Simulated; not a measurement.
# Se: alloy series

Base system: Se (space group P3_121, No. 152; made of chains).

```
Se
1.0
    4.50569     0.00000     0.00000
   -2.25284     3.90204     0.00000
    0.00000     0.00000     4.99129
Se
3
Direct
  0.21709   0.00000   0.83333
  0.00000   0.21709   0.16667
  0.78291   0.78291   0.50000
```

The other end (x = 1) is Te (space group P3_121, No. 152; made of chains): 36.43 Å³/atom, gap 0.54 eV.

Te replaces a fraction x of Se; each row is one arrangement (x, atoms in the cell, starting space group or random), fully relaxed.

Level of theory: r2SCAN (PAW; 500 eV plane waves; spin-orbit coupling left out).

Candidates:
(a) x(Te) = 0.833, 6 atoms, C2
(b) x(Te) = 0.667, 6 atoms, P2
(c) x(Te) = 0.333, 6 atoms, C2 (arrangement A)
(d) x(Te) = 0.5, 6 atoms, P1

Before the change:

| Property | Value |
|---|---|
| Volume per atom | 29.25 Å³ |

**Question.** Order them by volume per atom, highest first.

**Answer.** (a) x(Te) = 0.833, 6 atoms, C2 (35.13 Å³), (b) x(Te) = 0.667, 6 atoms, P2 (34.14 Å³), (d) x(Te) = 0.5, 6 atoms, P1 (32.36 Å³), (c) x(Te) = 0.333, 6 atoms, C2 (arrangement A) (31.36 Å³)

These are small ordered cells, not random alloys; other orderings at the same x differ. With Te present, leaving out spin-orbit coupling can change the band edges. Whether these cells are dynamically stable was not tested. No dispersion term is included, though the crystal is made of layers, chains or molecules, so its spacings can come out too wide.
